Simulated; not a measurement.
A set of related cells and their density of states at the Fermi level.

Cell A: AlFe (CsCl type, Pm-3m), 2 atoms in the cell; spin state with PBE: net moment 0.7 μB a cell, k-point mesh 16×16×16 on the run's own vectors.
```
AlFe
1.0
    2.87580     0.00000     0.00000
    0.00000     2.87580     0.00000
    0.00000     0.00000     2.87580
Al Fe
1 1
Direct
  0.00000   0.00000   0.00000
  0.50000   0.50000   0.50000
```

Cell B: AlNi (CsCl type, Pm-3m), 2 atoms in the cell; spin state with PBE: no moments, k-point mesh 16×16×16 on the run's own vectors.
```xyz
2
Lattice="2.8933 0.0000 0.0000 0.0000 2.8933 0.0000 0.0000 0.0000 2.8933" Properties=species:S:1:pos:R:3 pbc="T T T"
Al     1.4467     1.4467     1.4467
Ni     0.0000     0.0000     0.0000
```

Computed with an electronic-structure code (plane waves, PAW), the program's default PAW set, cutoff 420 eV, 500 eV for r2SCAN. The structures are at rest with PBE; other levels are single points on them. Neutral cells; Fermi-Dirac smearing of at most 0.10 eV in the solids, energies taken to zero width. The lattices are those relaxed with PBE, so at other levels the solids can be strained, which adds to the spread. Spin states are those reached from the starting moments, not proven ground states. A dispersion term ran beside these levels; it doesn't touch the electrons. Both spins, broadened by a Gaussian of 0.2 eV on the run's mesh.

Problem. Give the density of states at the Fermi level (states/eV per atom) at the level PBE, cell by cell.

Solution. 
```json
[
 {"system": "A", "PBE": "1.1"},
 {"system": "B", "PBE": "0.42"}
]
```

With PBE the value of A exceeds that of B by 0.68 states/eV per atom.

Problem. How do the other levels compare?

Solution. 
```csv
system,r2SCAN
A,1.1
B,0.41
```

With r2SCAN the value of A exceeds that of B by 0.69 states/eV per atom.

The program is an electronic-structure code.
